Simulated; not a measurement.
A periodic model of molten Ti20Si5N25: The frame is taken from the liquid, at a set temperature of 3300 K (mean kinetic temperature of the stretch 3274 K), run with the CHGNet potential and a short-range wall. N atoms were pushed apart under 1.9 Å during the dynamics, to hinder bonds among them. The volume is set by the preparation, not predicted. It is a model cell: composition and starting density were chosen by hand, and all elements were melted together. Formal charges leave 25 electrons over. Levels lie close to the Fermi energy in this frame, and no moments were tried. The stretch lasted under a few ps.

```yaml
crystal:
  lattice:
    - [8.28538, 0.00000, 0.00000]
    - [0.00000, 8.28538, 0.00000]
    - [0.00000, 0.00000, 8.28538]
  atoms:
    - { symbol: Ti, position: [0.11360, 0.30976, 0.75080] }
    - { symbol: Ti, position: [0.94217, 0.29892, 0.05558] }
    - { symbol: Ti, position: [0.25658, 0.37901, 0.05032] }
    - { symbol: Ti, position: [0.85923, 0.49162, 0.66961] }
    - { symbol: Ti, position: [0.46035, 0.19724, 0.92449] }
    - { symbol: Ti, position: [0.68892, 0.35276, 0.38319] }
    - { symbol: Ti, position: [0.79016, 0.76818, 0.92052] }
    - { symbol: Ti, position: [0.97609, 0.99939, 0.47516] }
    - { symbol: Ti, position: [0.10330, 0.32805, 0.39309] }
    - { symbol: Ti, position: [0.32803, 0.62204, 0.84598] }
    - { symbol: Ti, position: [0.66214, 0.46261, 0.92859] }
    - { symbol: Ti, position: [0.71876, 0.11281, 0.76055] }
    - { symbol: Ti, position: [0.67486, 0.79380, 0.56181] }
    - { symbol: Ti, position: [0.10056, 0.94261, 0.86472] }
    - { symbol: Ti, position: [0.82768, 0.67918, 0.30294] }
    - { symbol: Ti, position: [0.30058, 0.94347, 0.54487] }
    - { symbol: Ti, position: [0.37581, 0.60186, 0.29968] }
    - { symbol: Ti, position: [0.20202, 0.04617, 0.21263] }
    - { symbol: Ti, position: [0.77841, 0.01994, 0.20744] }
    - { symbol: Ti, position: [0.40241, 0.27013, 0.50378] }
    - { symbol: Si, position: [0.04785, 0.70782, 0.07176] }
    - { symbol: Si, position: [0.14007, 0.72243, 0.64693] }
    - { symbol: Si, position: [0.53335, 0.54038, 0.60567] }
    - { symbol: Si, position: [0.56117, 0.99304, 0.34593] }
    - { symbol: Si, position: [0.43968, 0.89505, 0.03484] }
    - { symbol: N, position: [0.36148, 0.97965, 0.85521] }
    - { symbol: N, position: [0.95949, 0.74361, 0.55098] }
    - { symbol: N, position: [0.15360, 0.19576, 0.99372] }
    - { symbol: N, position: [0.00224, 0.87436, 0.13272] }
    - { symbol: N, position: [0.68398, 0.99728, 0.99054] }
    - { symbol: N, position: [0.81129, 0.93014, 0.70145] }
    - { symbol: N, position: [0.91180, 0.43906, 0.37996] }
    - { symbol: N, position: [0.52521, 0.70423, 0.05213] }
    - { symbol: N, position: [0.42804, 0.40565, 0.81921] }
    - { symbol: N, position: [0.69268, 0.29009, 0.13800] }
    - { symbol: N, position: [0.09752, 0.49623, 0.59063] }
    - { symbol: N, position: [0.54456, 0.01268, 0.55398] }
    - { symbol: N, position: [0.40269, 0.40195, 0.28090] }
    - { symbol: N, position: [0.67019, 0.30774, 0.63484] }
    - { symbol: N, position: [0.38924, 0.74600, 0.64330] }
    - { symbol: N, position: [0.13902, 0.54167, 0.91855] }
    - { symbol: N, position: [0.18271, 0.59004, 0.20829] }
    - { symbol: N, position: [0.89075, 0.29018, 0.80140] }
    - { symbol: N, position: [0.44110, 0.08272, 0.14606] }
    - { symbol: N, position: [0.63598, 0.76897, 0.33072] }
    - { symbol: N, position: [0.18366, 0.89926, 0.36960] }
    - { symbol: N, position: [0.86476, 0.56257, 0.02413] }
    - { symbol: N, position: [0.66917, 0.62745, 0.75237] }
    - { symbol: N, position: [0.17450, 0.16840, 0.56909] }
    - { symbol: N, position: [0.97032, 0.15383, 0.26394] }
```

Method: PBE, scalar-relativistic without spin-orbit coupling (plane waves to 420 eV, PAW). Sampling: one k-point at (1/4, 1/4, 1/4); Fermi-Dirac width 0.1 eV; no spin polarisation, though the count of electrons is odd. One k-point is coarse where levels lie close to the Fermi energy, as here: forces can move by some tenths of an eV/Å on a denser mesh.

Question: What static pressure (without the ions' kinetic part) does the frame have on this sampling and cutoff?

Answer: 28.1 kbar

Question: Which atoms bear the largest forces, and how large is the r.m.s. force component?

Answer: Si21 (12.49 eV/Å along [0.40, -0.87, -0.28]), N29 (7.59 eV/Å along [-0.55, 0.82, 0.18]), Ti19 (6.51 eV/Å along [0.60, 0.21, -0.77]), N38 (5.68 eV/Å along [0.11, -0.98, 0.18]), Ti17 (5.25 eV/Å along [0.34, 0.94, 0.08]), Ti16 (4.81 eV/Å along [0.62, 0.53, 0.57]), Ti3 (4.72 eV/Å along [0.34, 0.55, 0.76]), N27 (4.43 eV/Å along [-0.78, 0.01, -0.63]). The r.m.s. component is 2.12 eV/Å.
